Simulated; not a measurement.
For Nb₂O₅ (C2/m, No. 12; start mp-1595), LDA (plane waves, PAW) gives:

| Quantity | Value |
|---|---|
| volume per atom | 13.56 Å³/atom |
| formation enthalpy | -2.955 eV/atom |

Task: What does PBEsol (PAW) give for the same quantities?

Result: 
- equilibrium volume per atom: 13.90 Å³/atom (rises by 2.5 %)
- formation enthalpy: -2.698 eV/atom (moves by +0.257 eV/atom)

Changes are worked out from the printed values.

Unless a cell is named, each level is at its own relaxed cell (LDA 13.56, PBEsol 13.90 Å³/atom).

Caveats: the relaxation could not lower the start's symmetry, so the cell can be a saddle point above a distorted one (LDA, PBEsol). The program's density-functional and Hartree–Fock values are scalar-relativistic unless marked +SOC, with PAW data made under PBE.

A start named mp-… is a Materials Project structure, which can be a computed phase never made.
